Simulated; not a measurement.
# CsPbCl3, response to strain

The parent structure is CsPbCl3 in the cubic perovskite structure (space group Pm-3m, No. 221; a = 5.736 Å). Axes: x, y, z lie along the cube axes.

Strains are applied to the cell and any free atomic positions relax; under biaxial strain the out-of-plane vector relaxes too; under stress the whole cell relaxes.

Levels (PAW, earlier PAW set): PBE (420 eV, without spin-orbit coupling); r2SCAN (500 eV, no spin-orbit coupling); HSE06 (420 eV, scalar-relativistic without spin-orbit coupling); PBE+SOC (420 eV, noncollinear with spin-orbit coupling).

Band gaps by level, all at the geometries relaxed with PBE:

```csv
case,PBE,r2SCAN,HSE06,PBE+SOC
base,2.22 eV,2.60 eV,2.94 eV,0.99 eV
"biaxial strain −0.56 %, plane normal [001], relaxed out of plane",2.15 eV,…,2.86 eV,…
isotropic strain −1.20 %,2.08 eV,…,2.77 eV,0.85 eV
"uniaxial stress, 2 GPa tension along x",2.06 eV,2.44 eV,2.80 eV,1.07 eV
```

**Question.** Some entries are withheld; estimate them.

**Answer.** 
- biaxial strain −0.56 %, plane normal [001], relaxed out of plane, r2SCAN: 2.53 eV
- biaxial strain −0.56 %, plane normal [001], relaxed out of plane, PBE+SOC: 0.95 eV
- isotropic strain −1.20 %, r2SCAN: 2.45 eV

Single points use the geometry relaxed with PBE. The hybrid gap comes from the SCF mesh plus the semilocal run's edge points and a few special points and is an upper bound. Differences between runs with and without spin-orbit coupling are approximate. With Pb present, leaving out spin-orbit coupling can change the band edges. Stability under load was not tested beyond the relaxation. Many cubic perovskites are stable only at high temperature; tilts and polar distortions were not tested. This is not the structure that CsPbCl3 has at room temperature and ambient pressure.
